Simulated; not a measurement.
We look at the energy of configuration A over configuration B. The value is E(A) − E(B).

Cell A: a slab of Al2O3 (corundum, R-3c) cut along (0001), 86 atoms, hexagonal cell of 9.62 Å (80.1 Å²), symmetry P1 within 0.02 Å, 10.9 Å thick under 17 Å of vacuum, in-plane vectors held at the crystal's; planes from bottom to top: Al4O12 | Al8 | O12 | Al8 | O12 | Al8 | Al5HO12 | O | CO | H; added, foreign or displaced atoms, above the top plane and within the planes: four times Al bound to 3 O at 1.70 Å; Al bound to 3 O at 1.71 Å; CHAlO2 bound through O to 1 Al at 1.85 Å; H bound to 1 O at 0.98 Å; spin state with PBE: net moment 1.0 μB a cell, k-point mesh 3×3×1.
```yaml
crystal:
  lattice:
    - [9.61749, 0.00000, 0.00000]
    - [-4.80874, 8.32899, 0.00000]
    - [0.00000, 0.00000, 27.97787]
  atoms:
    - { symbol: Al, position: [0.00523, 0.99989, 0.57637] }
    - { symbol: O, position: [0.17132, 0.99888, 0.55076] }
    - { symbol: O, position: [0.49071, 0.17143, 0.55395] }
    - { symbol: O, position: [0.31934, 0.31771, 0.55281] }
    - { symbol: Al, position: [0.15741, 0.32162, 0.52193] }
    - { symbol: Al, position: [0.32751, 0.16337, 0.51241] }
    - { symbol: O, position: [0.31419, 0.48545, 0.47611] }
    - { symbol: O, position: [0.00962, 0.33009, 0.47730] }
    - { symbol: O, position: [0.16492, 0.17659, 0.47463] }
    - { symbol: Al, position: [0.99746, 0.99971, 0.44458] }
    - { symbol: Al, position: [0.16278, 0.32945, 0.42873] }
    - { symbol: O, position: [0.15295, 0.99632, 0.39583] }
    - { symbol: O, position: [0.99673, 0.15247, 0.39680] }
    - { symbol: O, position: [0.34105, 0.34232, 0.39695] }
    - { symbol: Al, position: [0.32967, 0.16346, 0.36009] }
    - { symbol: Al, position: [0.99675, 0.99669, 0.35031] }
    - { symbol: O, position: [0.48364, 0.32518, 0.31924] }
    - { symbol: O, position: [0.16821, 0.15657, 0.31911] }
    - { symbol: O, position: [0.33763, 0.00945, 0.31861] }
    - { symbol: Al, position: [0.16310, 0.33069, 0.31541] }
    - { symbol: Al, position: [0.97005, 0.48812, 0.58375] }
    - { symbol: O, position: [0.16089, 0.49612, 0.56014] }
    - { symbol: O, position: [0.48427, 0.66092, 0.55155] }
    - { symbol: O, position: [0.31968, 0.81203, 0.55229] }
    - { symbol: Al, position: [0.16132, 0.82840, 0.52115] }
    - { symbol: Al, position: [0.33364, 0.66765, 0.50750] }
    - { symbol: O, position: [0.32093, 0.98463, 0.47572] }
    - { symbol: O, position: [0.00969, 0.83039, 0.47297] }
    - { symbol: O, position: [0.16238, 0.67335, 0.47538] }
    - { symbol: Al, position: [0.99628, 0.49323, 0.44501] }
    - { symbol: Al, position: [0.16405, 0.83023, 0.42757] }
    - { symbol: O, position: [0.15100, 0.49477, 0.39671] }
    - { symbol: O, position: [0.99735, 0.65217, 0.39630] }
    - { symbol: O, position: [0.34103, 0.84182, 0.39604] }
    - { symbol: Al, position: [0.33010, 0.66318, 0.36027] }
    - { symbol: Al, position: [0.99645, 0.49690, 0.35070] }
    - { symbol: O, position: [0.48446, 0.82461, 0.31890] }
    - { symbol: O, position: [0.16834, 0.65567, 0.31918] }
    - { symbol: O, position: [0.33777, 0.50942, 0.31943] }
    - { symbol: Al, position: [0.16304, 0.82991, 0.31533] }
    - { symbol: Al, position: [0.49399, 0.99511, 0.55465] }
    - { symbol: O, position: [0.67230, 0.99549, 0.55431] }
    - { symbol: O, position: [0.99034, 0.16227, 0.55373] }
    - { symbol: O, position: [0.82488, 0.31893, 0.55232] }
    - { symbol: Al, position: [0.66452, 0.33053, 0.52303] }
    - { symbol: Al, position: [0.83090, 0.16141, 0.51425] }
    - { symbol: O, position: [0.81452, 0.48240, 0.47443] }
    - { symbol: O, position: [0.51019, 0.33314, 0.47721] }
    - { symbol: O, position: [0.66092, 0.17148, 0.47672] }
    - { symbol: Al, position: [0.49793, 0.99848, 0.44308] }
    - { symbol: Al, position: [0.66197, 0.32934, 0.42881] }
    - { symbol: O, position: [0.65200, 0.99613, 0.39634] }
    - { symbol: O, position: [0.49777, 0.15318, 0.39643] }
    - { symbol: O, position: [0.84013, 0.34039, 0.39706] }
    - { symbol: Al, position: [0.83003, 0.16367, 0.36031] }
    - { symbol: Al, position: [0.49662, 0.99651, 0.34955] }
    - { symbol: O, position: [0.98377, 0.32538, 0.31925] }
    - { symbol: O, position: [0.66851, 0.15617, 0.31892] }
    - { symbol: O, position: [0.83797, 0.00991, 0.31902] }
    - { symbol: Al, position: [0.66291, 0.33020, 0.31551] }
    - { symbol: Al, position: [0.48724, 0.48988, 0.57173] }
    - { symbol: O, position: [0.67683, 0.50659, 0.55842] }
    - { symbol: O, position: [0.98049, 0.66289, 0.54877] }
    - { symbol: O, position: [0.82632, 0.81033, 0.55670] }
    - { symbol: Al, position: [0.66421, 0.82547, 0.52359] }
    - { symbol: Al, position: [0.83386, 0.66460, 0.50227] }
    - { symbol: O, position: [0.81762, 0.98028, 0.47696] }
    - { symbol: O, position: [0.50942, 0.83197, 0.47533] }
    - { symbol: O, position: [0.66340, 0.67430, 0.47568] }
    - { symbol: Al, position: [0.49350, 0.49471, 0.44486] }
    - { symbol: Al, position: [0.66469, 0.83202, 0.42872] }
    - { symbol: O, position: [0.65114, 0.49552, 0.39669] }
    - { symbol: O, position: [0.49748, 0.65322, 0.39715] }
    - { symbol: O, position: [0.84011, 0.84176, 0.39630] }
    - { symbol: Al, position: [0.82983, 0.66325, 0.36014] }
    - { symbol: Al, position: [0.49684, 0.49691, 0.35080] }
    - { symbol: O, position: [0.98369, 0.82497, 0.31882] }
    - { symbol: O, position: [0.66798, 0.65538, 0.31921] }
    - { symbol: O, position: [0.83736, 0.50903, 0.31921] }
    - { symbol: Al, position: [0.66411, 0.83019, 0.31559] }
    - { symbol: C, position: [0.58337, 0.58139, 0.66565] }
    - { symbol: O, position: [0.72975, 0.66336, 0.65424] }
    - { symbol: O, position: [0.46861, 0.49459, 0.63733] }
    - { symbol: H, position: [0.55164, 0.58398, 0.70335] }
    - { symbol: H, position: [0.24301, 0.54200, 0.58501] }
    - { symbol: Al, position: [0.84675, 0.66218, 0.60005] }
```

Cell B: a slab of Al2O3 (corundum, R-3c) cut along (0001), 86 atoms, hexagonal cell of 9.62 Å (80.1 Å²), symmetry P1 within 0.02 Å, 11.0 Å thick under 20 Å of vacuum, in-plane vectors held at the crystal's; planes from bottom to top: Al4O12 | Al8 | O12 | Al8 | O12 | Al9 | Al3HO12 | O | AlCO | H, its two faces unlike (dipole correction applied); added, foreign or displaced atoms, above the top plane and within the planes: four times Al bound to 3 O at 1.70 Å; Al bound to 5 O at 1.74–2.18 Å; CHAlO2 bound through O to 1 Al at 1.85 Å; H bound to 1 O at 1.05 Å; spin state with PBE: net moment 1.0 μB a cell, k-point mesh 3×3×1.
```yaml
crystal:
  lattice:
    - [9.61749, 0.00000, 0.00000]
    - [-4.80874, 8.32899, 0.00000]
    - [0.00000, 0.00000, 30.53029]
  atoms:
    - { symbol: Al, position: [0.99908, 0.00170, 0.51445] }
    - { symbol: O, position: [0.17828, 0.00769, 0.50904] }
    - { symbol: O, position: [0.49069, 0.17088, 0.50901] }
    - { symbol: O, position: [0.33058, 0.32654, 0.50802] }
    - { symbol: Al, position: [0.17064, 0.33129, 0.48007] }
    - { symbol: Al, position: [0.33466, 0.17007, 0.47161] }
    - { symbol: O, position: [0.32010, 0.48931, 0.43684] }
    - { symbol: O, position: [0.01159, 0.34716, 0.44113] }
    - { symbol: O, position: [0.16608, 0.18139, 0.43735] }
    - { symbol: Al, position: [0.99902, 0.00303, 0.40877] }
    - { symbol: Al, position: [0.17262, 0.33757, 0.39409] }
    - { symbol: O, position: [0.15584, 0.00284, 0.36479] }
    - { symbol: O, position: [0.00228, 0.16156, 0.36566] }
    - { symbol: O, position: [0.34669, 0.34711, 0.36508] }
    - { symbol: Al, position: [0.33453, 0.16898, 0.33178] }
    - { symbol: Al, position: [0.00131, 0.00232, 0.32269] }
    - { symbol: O, position: [0.48804, 0.33092, 0.29426] }
    - { symbol: O, position: [0.17261, 0.16120, 0.29404] }
    - { symbol: O, position: [0.34221, 0.01508, 0.29394] }
    - { symbol: Al, position: [0.16854, 0.33558, 0.29007] }
    - { symbol: Al, position: [0.98919, 0.49825, 0.49043] }
    - { symbol: O, position: [0.17321, 0.50576, 0.50906] }
    - { symbol: O, position: [0.49136, 0.66740, 0.50769] }
    - { symbol: O, position: [0.32633, 0.82017, 0.50830] }
    - { symbol: Al, position: [0.16534, 0.83539, 0.48141] }
    - { symbol: Al, position: [0.34124, 0.67071, 0.46962] }
    - { symbol: O, position: [0.32006, 0.98693, 0.43770] }
    - { symbol: O, position: [0.01217, 0.83760, 0.43730] }
    - { symbol: O, position: [0.16026, 0.66817, 0.43968] }
    - { symbol: Al, position: [0.00128, 0.50249, 0.40412] }
    - { symbol: Al, position: [0.16569, 0.83898, 0.39495] }
    - { symbol: O, position: [0.15492, 0.49960, 0.36425] }
    - { symbol: O, position: [0.00377, 0.65942, 0.36449] }
    - { symbol: O, position: [0.34146, 0.84471, 0.36542] }
    - { symbol: Al, position: [0.33494, 0.66929, 0.33174] }
    - { symbol: Al, position: [0.00119, 0.50199, 0.32018] }
    - { symbol: O, position: [0.48802, 0.83041, 0.29420] }
    - { symbol: O, position: [0.17373, 0.66186, 0.29320] }
    - { symbol: O, position: [0.34225, 0.51476, 0.29431] }
    - { symbol: Al, position: [0.16795, 0.83610, 0.29084] }
    - { symbol: Al, position: [0.49867, 0.99944, 0.51544] }
    - { symbol: O, position: [0.67604, 0.00195, 0.50968] }
    - { symbol: O, position: [0.99617, 0.17626, 0.50872] }
    - { symbol: O, position: [0.82315, 0.32053, 0.50768] }
    - { symbol: Al, position: [0.66086, 0.33324, 0.48234] }
    - { symbol: Al, position: [0.82794, 0.16479, 0.47261] }
    - { symbol: O, position: [0.83344, 0.49229, 0.43941] }
    - { symbol: O, position: [0.51418, 0.33348, 0.43713] }
    - { symbol: O, position: [0.66413, 0.17654, 0.43724] }
    - { symbol: Al, position: [0.49888, 0.00038, 0.40854] }
    - { symbol: Al, position: [0.66504, 0.33052, 0.39537] }
    - { symbol: O, position: [0.65555, 0.99966, 0.36471] }
    - { symbol: O, position: [0.50094, 0.15637, 0.36469] }
    - { symbol: O, position: [0.84452, 0.34725, 0.36456] }
    - { symbol: Al, position: [0.83427, 0.16840, 0.33172] }
    - { symbol: Al, position: [0.50100, 0.00231, 0.32261] }
    - { symbol: O, position: [0.98848, 0.32950, 0.29313] }
    - { symbol: O, position: [0.67303, 0.16158, 0.29407] }
    - { symbol: O, position: [0.84247, 0.01524, 0.29422] }
    - { symbol: Al, position: [0.66676, 0.33529, 0.29116] }
    - { symbol: Al, position: [0.50019, 0.49974, 0.52794] }
    - { symbol: O, position: [0.67294, 0.50693, 0.50751] }
    - { symbol: O, position: [0.99319, 0.67310, 0.50725] }
    - { symbol: O, position: [0.82498, 0.82308, 0.51006] }
    - { symbol: Al, position: [0.66419, 0.83002, 0.48117] }
    - { symbol: Al, position: [0.83037, 0.66929, 0.47274] }
    - { symbol: O, position: [0.82290, 0.99170, 0.43833] }
    - { symbol: O, position: [0.51193, 0.83513, 0.43733] }
    - { symbol: O, position: [0.66964, 0.68269, 0.43721] }
    - { symbol: Al, position: [0.50351, 0.50223, 0.41022] }
    - { symbol: Al, position: [0.66801, 0.83538, 0.39509] }
    - { symbol: O, position: [0.65873, 0.50032, 0.36575] }
    - { symbol: O, position: [0.50233, 0.65832, 0.36513] }
    - { symbol: O, position: [0.84508, 0.84861, 0.36485] }
    - { symbol: Al, position: [0.83394, 0.66863, 0.33201] }
    - { symbol: Al, position: [0.50112, 0.50207, 0.32349] }
    - { symbol: O, position: [0.98829, 0.83021, 0.29418] }
    - { symbol: O, position: [0.67265, 0.66081, 0.29469] }
    - { symbol: O, position: [0.84130, 0.51499, 0.29344] }
    - { symbol: Al, position: [0.66776, 0.83545, 0.29249] }
    - { symbol: C, position: [0.55337, 0.44680, 0.61721] }
    - { symbol: O, position: [0.49546, 0.51589, 0.58833] }
    - { symbol: O, position: [0.58115, 0.34187, 0.60736] }
    - { symbol: H, position: [0.56553, 0.49801, 0.65045] }
    - { symbol: H, position: [0.20875, 0.52595, 0.54211] }
    - { symbol: Al, position: [0.32846, 0.57065, 0.61223] }
```

Plane-wave PAW calculations with the program, its default PAW set, cutoff 420 eV, 500 eV for r2SCAN. The structures are at rest with PBE, within the held lattices; other levels are single points on them. HSE06 runs on coarser k-point meshes, mended by the PBE difference between the two meshes. Neutral cells; Fermi-Dirac smearing of at most 0.05 eV in the solids, energies taken to zero width. The lattices are those relaxed with PBE, so at other levels the solids can be strained, which adds to the spread. Larger cells are relaxed on a coarser mesh till forces fall under 0.03 eV/Å, which some starts already meet. A dispersion term (D3(BJ), or D4 for r2SCAN) was computed beside these levels and is taken off wherever the name lacks it. The PAW files were made for PBE and serve at the other functionals too. Space groups of crystals are read within 0.01 Å. Nuclei at rest; no vibrational terms. No structure search was made; lower ones may exist. No search over spin orders was made beyond those shown. Values are for these cell sizes.

What is the computed value (r2SCAN)?

-2.29 eV for A less B, so A lies lower.

How does the value move with the functional?


```tsv
Functional	value (eV)	less r2SCAN
PBE	-2.07	0.22
HSE06	-2.04	0.25
```

The levels shown span 0.25 eV, from r2SCAN (-2.29) to HSE06 (-2.04).
